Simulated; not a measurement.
Start of a relaxation of bcc V (1 1 1) on germanium (1 1 1) (film strained to the substrate, started from cuts of the bulks and a machine-learned relaxation; slabs Ge8 and V12, which can lie off the formulas), prepared with a machine-learned potential:

```
CELL_PARAMETERS angstrom
      4.07293     0.00000     0.00561
     -2.03647     3.52727    -0.03104
     -0.13194     0.66439    25.31391
ATOMIC_POSITIONS crystal
  Ge 0.25687 0.42419 0.03079
  Ge 0.23671 0.46587 0.12775
  Ge 0.56829 0.12589 0.16053
  Ge 0.56181 0.10065 0.25924
  Ge 0.89358 0.76226 0.29259
  Ge 0.88559 0.74015 0.39137
  Ge 0.21500 0.39842 0.42439
  Ge 0.28746 0.52380 0.51974
  V  0.26855 0.48537 0.61634
  V  0.94178 0.83222 0.57556
  V  0.93080 0.80797 0.68431
  V  0.59906 0.14555 0.64824
  V  0.59429 0.13307 0.75728
  V  0.26263 0.47043 0.72195
  V  0.25715 0.45772 0.82872
  V  0.92556 0.79490 0.79346
  V  0.92224 0.78342 0.90265
  V  0.58962 0.12031 0.86640
  V  0.58820 0.10431 0.97526
  V  0.25555 0.44580 0.93427
```

Calculation: PBE (plane waves to 420 eV, PAW). Spin–orbit coupling is left out; the runs are not spin-polarised. Its k-point mesh 9×9×1, Fermi–Dirac width 0.05 eV.

Held fixed: cell quantities a, b, gamma; free forces relaxed under 0.04 eV/Å.

Question: What does it relax into, and how much energy is released?

Answer: The energy falls by 0.084 eV, and the end has space group P1.

```
CELL_PARAMETERS angstrom
      4.07292     0.00009     0.01308
     -2.03639     3.52686    -0.06455
     -0.08557     0.45105    25.36493
ATOMIC_POSITIONS crystal
  Ge 0.25145 0.45411 0.03097
  Ge 0.24808 0.45060 0.12769
  Ge 0.58128 0.11703 0.16052
  Ge 0.58074 0.11682 0.25907
  Ge 0.91398 0.78327 0.29200
  Ge 0.91460 0.78393 0.39056
  Ge 0.24794 0.45053 0.42339
  Ge 0.25374 0.45981 0.52011
  V  0.25489 0.46105 0.61503
  V  0.92058 0.79315 0.57499
  V  0.92162 0.79417 0.68611
  V  0.58863 0.12823 0.64700
  V  0.58815 0.12668 0.75653
  V  0.25480 0.46036 0.72137
  V  0.25386 0.45806 0.82972
  V  0.92114 0.79249 0.79458
  V  0.92010 0.79007 0.90407
  V  0.58689 0.12407 0.86498
  V  0.58532 0.12174 0.97608
  V  0.25297 0.45612 0.93606
```
